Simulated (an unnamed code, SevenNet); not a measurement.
# Antifluorite Li2S: bulk modulus by level of theory

No measured value is used here.

```tsv
level (code)	value (GPa)	cell (Å³/atom)
SevenNet-l3i5	39.4	15.62
LDA (unnamed code)	46.1	14.38
PBE (unnamed code)	40.7	15.48
PBEsol (unnamed code)	42.1	15.07
r²SCAN (unnamed code)	42.3	15.36
HSE06 (unnamed code)	43.0	15.21
PBE0 (unnamed code)	43.2	15.21
Hartree–Fock (unnamed code)	40.0	16.27
```

Each level is taken at its own relaxed cell. Cutoffs and k meshes differ between the levels. The unnamed code's density-functional and Hartree–Fock values are scalar-relativistic unless marked +SOC, with PAW data made under PBE.

Machine-learned potentials (SevenNet-l3i5) are trained on DFT data: a solid inside that data is no test of them.

The unnamed code is an electronic-structure program.
